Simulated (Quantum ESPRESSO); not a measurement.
Worked example: self-consistent single point of Ba2AlH7 (C2/c, 40 atoms in the cell) in Quantum ESPRESSO.

Computed with PBEsol, GBRV 1.5 ultrasoft (PBESOL) pseudopotentials (plane waves; Quantum ESPRESSO).

The change in words: lattice scaled by 1.03; ecutwfc: 40 Ry → 24 Ry; ecutrho: 200 Ry → 120 Ry. Reference geometry:
```
Ba2AlH7
1.0
    7.13834    -5.14801     0.00000
    7.13834     5.14801     0.00000
   -3.59943     0.00000     7.76733
Ba Al H
8 4 28
Direct
  0.74079   0.07133   0.48153
  0.25921   0.92867   0.51847
  0.92867   0.25921   0.01847
  0.07133   0.74079   0.98153
  0.71892   0.56774   0.47907
  0.28108   0.43226   0.52093
  0.43226   0.28108   0.02093
  0.56774   0.71892   0.97907
  0.68087   0.96825   0.80126
  0.31913   0.03175   0.19874
  0.03175   0.31913   0.69874
  0.96825   0.68087   0.30126
  0.60796   0.89512   0.58091
  0.39204   0.10488   0.41909
  0.10488   0.39204   0.91909
  0.89512   0.60796   0.08091
  0.62113   0.17567   0.77958
  0.37887   0.82433   0.22042
  0.82433   0.37887   0.72042
  0.17567   0.62113   0.27958
  0.48951   0.98127   0.82673
  0.51049   0.01873   0.17327
  0.01873   0.51049   0.67327
  0.98127   0.48951   0.32673
  0.74623   0.05279   0.02337
  0.25377   0.94721   0.97663
  0.94721   0.25377   0.47663
  0.05279   0.74623   0.52337
  0.75310   0.76496   0.81802
  0.24690   0.23504   0.18198
  0.23504   0.24690   0.68198
  0.76496   0.75310   0.31802
  0.87425   0.96113   0.78545
  0.12575   0.03887   0.21455
  0.03887   0.12575   0.71455
  0.96113   0.87425   0.28545
  0.66095   0.45459   0.12587
  0.33905   0.54541   0.87413
  0.54541   0.33905   0.37413
  0.45459   0.66095   0.62587
```

Reference input (self-consistent single point, DFT, PBEsol, plane waves, GBRV 1.5 ultrasoft (PBESOL) pseudopotentials): ecutwfc = 40 Ry; ecutrho = 200 Ry; occupations = smearing; smearing = gauss; degauss = 0.000734986 Ry; potentials = {Ba: ba_pbesol_v1.uspp.F.UPF, Al: al_pbesol_v1.uspp.F.UPF, H: h_pbesol_v1.4.uspp.F.UPF}; K_POINTS = automatic 2 2 3 0 0 0; conv_thr = 1e-09 Ry; mixing_beta = 0.7. This run's input differs from it in these lines:

```diff
@@ -12,4 +12,4 @@
     ntyp = 3
-    ecutwfc = 40
-    ecutrho = 200
+    ecutwfc = 24
+    ecutrho = 120
     occupations = 'smearing'
@@ -70,5 +70,5 @@
 CELL_PARAMETERS angstrom
-   7.138340000    -5.148010000     0.000000000
-   7.138340000     5.148010000     0.000000000
-  -3.599429000     0.000000000     7.767330000
+   7.352490000    -5.302450000     0.000000000
+   7.352490000     5.302450000     0.000000000
+  -3.707412000     0.000000000     8.000350000
```

Output (repeated stretches shortened):

```
     Self-consistent Calculation

     iteration #  1     ecut=    24.00 Ry     beta= 0.70

     negative rho (up, down):  7.522E-01 0.000E+00

     total energy              =    -621.11100133 Ry
     estimated scf accuracy    <       1.83904257 Ry

     iteration #  2     ecut=    24.00 Ry     beta= 0.70

     negative rho (up, down):  7.472E-01 0.000E+00

     total energy              =    -621.39470840 Ry
     estimated scf accuracy    <       0.06100975 Ry

     iteration #  3     ecut=    24.00 Ry     beta= 0.70

     negative rho (up, down):  7.425E-01 0.000E+00

     total energy              =    -621.41181226 Ry
     estimated scf accuracy    <       0.00760499 Ry

   [... 5 blocks of this kind left out ...]

     iteration #  9     ecut=    24.00 Ry     beta= 0.70

     negative rho (up, down):  7.375E-01 0.000E+00

     total energy              =    -621.41388825 Ry
     estimated scf accuracy    <          4.9E-09 Ry

     iteration # 10     ecut=    24.00 Ry     beta= 0.70

     negative rho (up, down):  7.375E-01 0.000E+00
     End of self-consistent calculation

     the Fermi energy is     4.2924 ev

!    total energy              =    -621.41388825 Ry
     estimated scf accuracy    <          4.1E-10 Ry
     smearing contrib. (-TS)   =      -0.00000000 Ry
     internal energy E=F+TS    =    -621.41388825 Ry

     convergence has been achieved in  10 iterations

     negative rho (up, down):  7.375E-01 0.000E+00

     Forces acting on atoms (cartesian axes, Ry/au):

     atom    1 type  1   force =    -0.00233802   -0.00189658    0.00347021
     atom    2 type  1   force =     0.00233802    0.00189658   -0.00347021
     atom    3 type  1   force =     0.00233802   -0.00189658   -0.00347021
     atom    4 type  1   force =    -0.00233802    0.00189658    0.00347021
     atom    5 type  1   force =     0.00167572   -0.00600177    0.00398574
   [... lines left out ...]
     Total force =     0.031412     Total SCF correction =     0.000044
   [... lines left out ...]

     negative rho (up, down):  7.375E-01 0.000E+00
          total   stress  (Ry/bohr**3)                   (kbar)     P=      -47.66
  -0.00034146   0.00000000  -0.00000490          -50.23        0.00       -0.72
   0.00000000  -0.00031314   0.00000000            0.00      -46.06        0.00
  -0.00000490   0.00000000  -0.00031726           -0.72        0.00      -46.67

   JOB DONE.
```

The run converged in 10 iterations. Against the reference run the free energy goes up by 33.2 meV/atom, the pressure goes from -1.49 to -4.77 GPa, the largest force goes from 0.215 to 0.208 eV/Å (but on a different H atom, as the single forces change strongly) and the gap on the mesh goes from 2.859 to 2.841 eV. These shifts mix the effect of the stretched lattice with the basis-set error of the lower cutoffs, and the two can't be told apart from this pair of runs. The full log also holds: “c_bands:  1 eigenvalues not converged”.

The starting cell comes from a database of computed structures (which also holds hypothetical and non-ambient phases and stackings), without a prior relaxation at this level. For this run, on top of that: lattice scaled by 1.03.

Cost on one core of a shared machine: roughly 2 min.
